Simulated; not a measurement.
**Response to strain in WC**

Consider WC (space group P-6m2, No. 187; a = 2.9225 Å, c = 2.8462 Å; relaxed with 0.1 eV smearing). Axes: x lies along a and z along c of the hexagonal cell.

Strains are applied to the cell and any free atomic positions relax; under biaxial strain the out-of-plane vector relaxes too.

All numbers come from an electronic-structure code, PBE, PAW, cutoff 420 eV, spin-orbit coupling left out.

Notes on the quantities. energy relative to the base: free energy F; pressure: mean of the normal stresses, compression positive.

| variant | energy relative to the base | pressure | shortest interatomic distance | space group |
|---|---|---|---|---|
| base | 0 meV/atom | 0.0 GPa | 2.207 Å | P-6m2 (No. 187) |
| biaxial strain −1.34 %, plane normal [001], relaxed out of plane | – | 8.2 GPa | 2.195 Å | P-6m2 (No. 187) |
| isotropic strain −4.02 % | +0.211 eV/atom | 61.6 GPa | 2.119 Å | P-6m2 (No. 187) |
| uniaxial strain ε_xx = +2.00 % | +8.8 meV/atom | -6.9 GPa | 2.212 Å | Amm2 (No. 38) |
| uniaxial strain ε_zz = −1.05 % | ? | ? | ? | P-6m2 (No. 187) |

Problem. Fill in the withheld entries from the trend.

Solution. 
- uniaxial strain ε_zz = −1.05 %, energy relative to the base: +3.5 meV/atom
- uniaxial strain ε_zz = −1.05 %, pressure: 4.7 GPa
- uniaxial strain ε_zz = −1.05 %, shortest interatomic distance: 2.198 Å

Stability against distortions was not tested. The final runs are not spin-polarised.
